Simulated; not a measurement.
Consider this model of liquid or glassy (it is in mid-quench) B₃₀O₄₅. The frame is taken from the quench, at a set temperature of 990 K (mean kinetic temperature of the ramp that ends there 1095 K), run with the CHGNet potential and a short-range wall. O atoms were pushed apart under 1.9 Å during the dynamics, to hinder bonds among them. The volume is set by the preparation, not predicted. It is a model cell: composition and starting density were chosen by hand, and all elements were melted together. The stretch lasted under a few ps.

```xyz
75
Lattice="9.4177 0.0000 0.0000 0.0000 9.4177 0.0000 0.0000 0.0000 9.4177" Properties=species:S:1:pos:R:3 pbc="T T T"
B      1.0726     1.3292     0.2677
B      2.4035     3.8747     1.3152
B      3.6117     1.8182     7.5599
B      1.0156     9.0798     5.2218
B      7.3789     1.9928     6.2417
B      1.7426     0.9395     7.3164
B      8.0708     8.1526     1.2944
B      4.3254     1.8510     3.8264
B      5.2824     5.5976     1.5756
B      3.3391     9.0625     3.5909
B      1.4986     4.7900     8.4163
B      4.3616     6.5655     9.1656
B      4.7591     7.7352     5.3497
B      1.2295     4.3249     3.6447
B      6.7420     3.9410     0.4268
B      8.4700     2.4759     0.5821
B      0.4837     6.8433     0.1571
B      7.2858     1.0581     8.4884
B      6.3778     5.1932     3.7099
B      7.0990     7.2485     5.0846
B      4.3628     3.3251     5.6175
B      2.0415     8.4884     1.3747
B      4.1635     5.6084     6.8202
B      8.8848     0.1690     3.1370
B      6.6672     1.0275     4.1627
B      1.2818     5.0404     5.9467
B      0.0330     7.0701     5.6765
B      8.2361     3.5173     4.2448
B      4.4167     2.9876     0.3054
B      6.0500     8.4824     9.3258
O      4.0037     6.7080     5.9412
O      4.1016     2.1400     6.3206
O      1.6787     7.2923     0.7191
O      0.6178     0.2577     3.9174
O      1.5875     4.5709     2.2343
O      5.7902     2.8580     0.2953
O      0.8414     5.9868     8.4855
O      6.0130     7.9190     5.5587
O      1.6594     4.3779     7.0790
O      3.1419     1.1589     3.6701
O      1.8546     4.7521     4.8027
O      4.5146     3.1892     4.3375
O      6.2747     5.2153     0.7338
O      8.6334     7.1766     0.5142
O      1.9804     0.3648     0.9483
O      2.7833     8.2073     2.6474
O      0.1087     5.6910     5.8564
O      5.5743     1.2956     3.3832
O      2.0115     4.1223     0.0762
O      8.0161     3.0094     5.5232
O      0.0149     3.7711     3.6192
O      8.2912     7.7317     5.4685
O      4.0419     8.7067     4.7263
O      3.0270     0.6167     7.7104
O      4.2074     5.6478     8.1402
O      4.6412     4.4133     6.3485
O      1.1330     0.5751     6.1566
O      6.4581     1.1985     5.5795
O      0.8051     1.4850     8.3463
O      8.1374     3.7588     0.3036
O      0.2832     1.8135     1.2146
O      7.8760     1.9305     7.5539
O      1.4065     7.7407     5.5571
O      3.5442     2.7715     8.6148
O      7.7394     1.3721     0.3485
O      4.8807     7.8296     8.9204
O      6.6901     8.3172     1.0391
O      5.5881     5.6107     2.8208
O      7.8170     0.8135     3.4761
O      7.1394     6.0075     4.5335
O      9.0200     8.7477     2.1177
O      4.2131     6.1287     1.0561
O      3.8558     3.5455     1.3859
O      7.1743     4.0877     3.5793
O      6.4398     9.3966     8.3163
```

Level of theory: PBE-D3(BJ), scalar-relativistic without spin-orbit coupling (plane waves to 420 eV, PAW). Sampling: the zone centre alone; Fermi-Dirac width 0.1 eV; no spin polarisation.

Task: What static pressure (without the ions' kinetic part) does the frame have on this sampling and cutoff?

Result: 9.8 kbar

Task: Which atoms bear the largest forces, and how large is the r.m.s. force component?

Result: B19 (5.90 eV/Å along [0.91, -0.25, 0.34]), B13 (5.63 eV/Å along [-0.96, -0.25, 0.14]), O63 (4.89 eV/Å along [-0.99, 0.10, -0.13]), O61 (4.55 eV/Å along [-0.39, 0.92, -0.03]), B24 (4.35 eV/Å along [0.86, -0.05, 0.51]), O68 (4.22 eV/Å along [-0.78, 0.40, 0.49]), O41 (4.22 eV/Å along [0.46, -0.27, -0.84]), O64 (4.04 eV/Å along [0.77, -0.64, -0.03]). The r.m.s. component is 1.67 eV/Å.
